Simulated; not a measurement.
## Hf (model structure, started from the diamond type, Fd-3m, No. 227, 2 atoms in the cell): properties by level of theory

```tsv
level (code)	lattice constant a (Å)	bulk modulus B0 (GPa)	cohesive energy (eV/atom)
LDA	6.219	31.7	4.79
PBEsol	6.370	28.5	4.27
r²SCAN	6.463	22.3	3.38
```

Caveats: the bulk modulus is −V dP/dV from two relaxed cells at ±2 % in volume (LDA, PBEsol, r²SCAN). The program's density-functional and Hartree–Fock values are scalar-relativistic unless marked +SOC, with PAW data made under PBE.

Static lattice: no zero-point or thermal effects.

A model structure was made by putting elements into a prototype or built by hand; it is no filed structure, need not be a known phase, and can be a saddle point held by its symmetry.

The program is an electronic-structure code.
